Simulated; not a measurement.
Worked example: self-consistent single point of LaTiGe (P4/nmm, 6 atoms in the cell) in the unnamed code.

Method: PBEsol, PAW files made with PBE (plane waves; the unnamed code).

The change in words: lattice scaled by 1.03; basis.ecutwfc: 30.9 Ry → 18.4 Ry. Reference geometry:
```
CELL_PARAMETERS angstrom
      4.25051     0.00000     0.00000
      0.00000     4.25051     0.00000
      0.00000     0.00000     8.46260
ATOMIC_POSITIONS crystal
  La 0.00000 0.50000 0.34988
  La 0.50000 0.00000 0.65012
  Ti 0.50000 0.50000 0.00000
  Ti 0.00000 0.00000 0.00000
  Ge 0.50000 0.00000 0.21227
  Ge 0.00000 0.50000 0.78773
```
Moments meant for the start (each program seeds them in its own way; μB, in the order of the atoms La La Ti Ti Ge Ge): 0.0 0.0 1.0 1.0 0.0 0.0.

Reference input (self-consistent single point, DFT, PBEsol, plane waves, PAW files made with PBE): basis.ecutwfc = 30.9 Ry; kpoints.mp_grid.grid = 6 6 3; hamiltonian.xc = pbesol; hamiltonian.pseudopotentials = {kind: paw} (the program's default PAW files); magnetization.spin_polarized = true; scf.occupations.method = methfessel_paxton; scf.occupations.width = 0.0147 Ry. This run's input differs from it in these lines:

Unnamed-code input:
```diff
@@ -2,5 +2,5 @@
   lattice:
-    - [4.25050800, 0.00000000, 0.00000000]
-    - [0.00000000, 4.25050800, 0.00000000]
-    - [0.00000000, 0.00000000, 8.46259900]
+    - [4.37802300, 0.00000000, 0.00000000]
+    - [0.00000000, 4.37802300, 0.00000000]
+    - [0.00000000, 0.00000000, 8.71647700]
   atoms:
@@ -13,3 +13,3 @@
 basis:
-  ecutwfc: 30.9 Ry
+  ecutwfc: 18.4 Ry
 kpoints:
```

Log, with long lists cut:

```
SCF iter   1: F=—  HF=-25780.087578 eV  |F-HF|=—  |Δ(HF+E_count)|=         —  Δρ=4.85e-2 (↑4.85e-2 ↓2.43e-2)  dr2=3.51e1  dr2_m=3.55e-1  M=1.169 μB ∫|m|=1.221 μB  β_m=0.30  ethr=3.10e-3  ⟨swp⟩=5.6  Hψ=6535  notcnv=0
Mixer restart at iter 1: flushing history
all-band conjugate gradients solve this SCF's bands
preconditioner: auto → Kerker (q_TF=auto, 2.382 Å⁻¹)
spin=Collinear: Kerker preconditioning applied to the charge; magnetization (m = ρ↑ − ρ↓) channel mixes plain (no charge-response kernel on spin).
   [... lines left out ...]
SCF iter  22: F=—  HF=-25777.699705 eV  |F-HF|=—  |Δ(HF+E_count)|=   7.98e-7  S|Δr|=    0.00e0  Δρ=1.64e-6 (↑1.64e-6 ↓1.32e-6)  dr2=1.96e-9  dr2_m=2.97e-9  M=0.771 μB ∫|m|=2.960 μB  β_m=0.95  ethr=6.32e-11  ⟨swp⟩=6.6  Hψ=7178  notcnv=0
SCF iter  23: F=-25777.699705 eV  HF=-25777.699705 eV  |F-HF|=9.46e-11  |Δ(HF+E_count)|=   4.89e-8  S|Δr|=    0.00e0  Δρ=2.92e-7 (↑2.92e-7 ↓1.05e-7)  dr2=2.23e-10  dr2_m=4.45e-11  M=0.771 μB ∫|m|=2.961 μB  ethr=2.65e-12  ⟨swp⟩=4.7  Hψ=5339  notcnv=0
SCF 1 converged in 23 iterations: F = -25777.699705 eV  dr2 = 2.23e-10
Stability not checked (fill_not_monotonic)
Magnetization: 0.7707 μB (37.3853 up, 36.6147 down)
Absolute magnetization: 2.9616 μB (∫|ρ↑−ρ↓|, with the PAW one-centre terms)
Spin contamination: 0.9076 ħ² per cell (⟨S²⟩ above its minimum at these occupations)
Per-site moments (μB) at R_I (Å): [(-0.1935836724423067, 1.3694926402377174), (-0.19358367244230673, 1.3694926402377174), (0.7186363718120448, 1.1823133493665965), (0.7186363718120446, 1.1823133493665965), (-0.010812619021676222, [...]
Free energy (F): -25777.699705 eV
Internal energy: -25777.702006 eV  (E = F + TS)
   [... lines left out ...]
Fermi energy:    9.474982 eV
   [... lines left out ...]
  atom   6  Ge    -0.00000000     0.00000000     0.29485299
--- Stress (GPa, compression-positive) ---
      -11.088283      -0.000000       0.000000
       -0.000000     -11.088283      -0.000000
        0.000000      -0.000000     -10.842805
  P = ⅓ Tr σ = -11.0065 GPa (-110.065 kbar)
  The stress holds the Pulay correction. Without it, at fixed plane waves, as pw.x and ABINIT print it: P = -27.7116 GPa
```

The run converged in 23 iterations. Against the reference run the free energy rises by 567 meV/atom, the pressure goes from -8.13 to -11.01 GPa, the largest force goes from 0.635 to 0.790 eV/Å and the size of the net moment goes from 0.10 to 0.13 μB/atom, while the moment on each Ti grows from 0.43 to 0.72 μB.

The starting cell comes from a database of computed structures (which also holds hypothetical and non-ambient phases and stackings), without a prior relaxation at this level. Its lattice was rescaled by a random factor within 2.5 % of one. For this run, on top of that: lattice scaled by 1.03. The magnetic order is the one reached from the typed start; others were not searched systematically. The unnamed code's pressure includes its estimate of the finite-basis (Pulay) stress. Without the estimate this run gives -27.71 GPa. The cutoff lies below the one recommended for these files, so the changes mix the effect of the stretch with basis-set error, and the rise in energy is not the cost of the stretch alone.
